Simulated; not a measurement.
Consider a 32-atom cell of Zn(S,Se) started in the zinc blende structure, site fractions S 0.375, Se 0.625, short-range order -0.02 among the nearest mixed sites of the first mixed sublattice (0 is random, a negative value favours unlike neighbours), space group Fmm2 at the end, an ordered arrangement that its symmetry holds. Its start:

```
CELL_PARAMETERS angstrom
     -5.63549     5.63591     5.63571
      5.63582    -5.63549     5.63562
      5.63553     5.63553    -5.63529
ATOMIC_POSITIONS crystal
  Zn 0.01224 0.24985 0.76291
  Zn 0.00896 0.50915 0.50699
  Zn 0.98901 0.74998 0.23775
  Zn 0.23952 0.98974 0.75055
  Zn 0.99898 0.98859 0.98896
  Zn 0.25049 0.24939 0.50094
  Zn 0.25957 0.51032 0.24805
  Zn 0.48785 0.74916 0.73695
  Zn 0.24011 0.73932 0.98922
  Zn 0.49854 0.98977 0.50037
  Zn 0.50127 0.24954 0.25268
  Zn 0.75742 0.50820 0.75782
  Zn 0.50004 0.51193 0.01006
  Zn 0.75170 0.76074 0.50093
  Zn 0.74944 0.99051 0.24925
  Zn 0.74932 0.24912 0.00148
  S  0.25070 0.50281 0.99985
  S  0.24957 0.75027 0.75220
  Se 0.24525 0.99297 0.49928
  Se 0.49439 0.25108 0.99807
  Se 0.24542 0.24930 0.24426
  Se 0.50175 0.50669 0.75464
  S  0.50244 0.74801 0.49771
  Se 0.74786 0.99222 0.99494
  Se 0.49376 0.98930 0.24474
  Se 0.75339 0.24907 0.74976
  Se 0.75435 0.50967 0.50369
  S  0.00262 0.74949 0.99848
  S  0.75034 0.74988 0.25290
  S  0.99818 0.99704 0.74857
  Se 0.99878 0.24972 0.50441
  Se 0.00511 0.50648 0.25083
```

The mixing enthalpy is taken against the end members in the zinc blende type, relaxed in the same cell and mesh.

Methods: PBE (plane waves to 420 eV, PAW); PBE with spin-orbit coupling (plane waves to 420 eV, PAW). Geometries and values that name no level are of the first. Values not marked SOC have no spin–orbit coupling; PBE gaps are too small against experiment. Its k-point mesh 3×3×3, Fermi–Dirac width 0.01 eV.

```tsv
end member	weight	volume per atom (Å³)	PBE gap (eV)
ZnS	0.375	20.19	2.01
ZnSe	0.625	23.56	1.15
```

Question: Predict the alloy's volume, bond lengths, mixing enthalpy and gap.

Answer: 
```
Item                                                                                                   Result
----------------------------------------------------------  -------------------------------------------------
volume per atom                                                                                      22.22 Å³
Se–Zn bonds (within 1.22 times the sum of covalent radii)        2.472 Å on average, from 2.457 to 2.486 (40)
S–Zn bonds (within 1.22 times the sum of covalent radii)         2.376 Å on average, from 2.358 to 2.389 (24)
mixing enthalpy per site of the mixed sublattice                                                       14 meV
departure of the mean lattice parameter from Vegard's line  under 0.15 %, inside the noise of the relaxations
PBE gap over the mesh and listed points off it                                                        1.38 eV
PBE+SOC gap over the mesh and listed points off it                                                    1.30 eV
gap bowing from this cell (PBE)                                                                        0.4 eV
```
